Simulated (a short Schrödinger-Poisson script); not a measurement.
Structure: MOS inversion layer, Al2O3 on p-type In0.53Ga0.47As, at 300 K.

```tsv
layer	material	thickness (nm)	Na (cm⁻³)
1	Al2O3	5	-
2	In0.53Ga0.47As	620	4.1e17
```

Constants are typed, rounded textbook-type inputs, not results; the design itself was drawn at random and stands for no fabricated device. Al2O3: permittivity 9, conduction-band edge (eV) 3.16, gap (eV) 6.8, electron mass (mₑ) 0.3. In0.53Ga0.47As: permittivity 13.9, conduction-band edge (eV) 0, gap (eV) 0.74, Nv at 300 K (cm⁻³) 7.7e18.

Channel valleys (confinement mass, in-plane density-of-states mass, number): Γ 0.041, 0.041, 1. At the gate the conduction-band edge of layer 1 lies 3.22 eV − eVg above the Fermi level of the channel; the field vanishes at the back. Gaps are held at their typed values at every temperature. Mesh 0.03 nm at interfaces.

From a short Schrödinger-Poisson script (our own, NumPy): 1D Poisson equation in equilibrium, electrons quantum, Hartree (BenDaniel-Duke, 12 states a valley, the channel's in-plane mass for all, wave functions free to enter the dielectric), parabolic valleys, classical holes, full ionisation, no traps, pinning or gate leakage.

The same stack at other levels of the model or other numerical settings:

```json
[
 {"run": "base", "sheet density of all electrons at Vg = 1.7 V (cm⁻²)": "6.96e12", "sheet density of all electrons at Vg = 0.5 V (cm⁻²)": "3.05e11", "capacitance at Vg = 1.7 V (μF/cm²)": "1.01", "centroid of the channel electrons at Vg = 1.7 V (nm)": "3.43", "rough cost against the base": "about 1"},
 {"run": "electrons treated as classical, Boltzmann", "sheet density of all electrons at Vg = 1.7 V (cm⁻²)": "1.21e13", "sheet density of all electrons at Vg = 0.5 V (cm⁻²)": "1.12e12", "capacitance at Vg = 1.7 V (μF/cm²)": "?", "centroid of the channel electrons at Vg = 1.7 V (nm)": "0.46", "rough cost against the base": "0.05"},
 {"run": "electrons treated as classical, Fermi-Dirac", "sheet density of all electrons at Vg = 1.7 V (cm⁻²)": "7.12e12", "sheet density of all electrons at Vg = 0.5 V (cm⁻²)": "5.62e11", "capacitance at Vg = 1.7 V (μF/cm²)": "0.997", "centroid of the channel electrons at Vg = 1.7 V (nm)": "?", "rough cost against the base": "0.3"},
 {"run": "electrons treated as quantum, Hartree plus LDA exchange-correlation", "sheet density of all electrons at Vg = 1.7 V (cm⁻²)": "7.11e12", "sheet density of all electrons at Vg = 0.5 V (cm⁻²)": "3.42e11", "capacitance at Vg = 1.7 V (μF/cm²)": "1.02", "centroid of the channel electrons at Vg = 1.7 V (nm)": "?", "rough cost against the base": "1"},
 {"run": "mesh six times as coarse", "sheet density of all electrons at Vg = 1.7 V (cm⁻²)": "6.92e12", "sheet density of all electrons at Vg = 0.5 V (cm⁻²)": "2.94e11", "capacitance at Vg = 1.7 V (μF/cm²)": "1.01", "centroid of the channel electrons at Vg = 1.7 V (nm)": "3.45", "rough cost against the base": "0.3"},
 {"run": "one subband a valley", "sheet density of all electrons at Vg = 1.7 V (cm⁻²)": "6.44e12", "sheet density of all electrons at Vg = 0.5 V (cm⁻²)": "3.04e11", "capacitance at Vg = 1.7 V (μF/cm²)": "0.913", "centroid of the channel electrons at Vg = 1.7 V (nm)": "2.71", "rough cost against the base": "0.7"}
]
```

**Question.** Some entries are withheld; supply them.

**Answer.** 
- electrons treated as classical, Fermi-Dirac, centroid of the channel electrons at Vg = 1.7 V (nm): 3.11
- electrons treated as classical, Boltzmann, capacitance at Vg = 1.7 V (μF/cm²): 1.53
- electrons treated as quantum, Hartree plus LDA exchange-correlation, centroid of the channel electrons at Vg = 1.7 V (nm): 3.38

The classical rows ignore confinement, and Boltzmann statistics overrate the density once the band edge passes the Fermi level.

Above a few 1e12 electrons/cm² a light Γ valley is non-parabolic and upper valleys begin to fill, which the model leaves out.
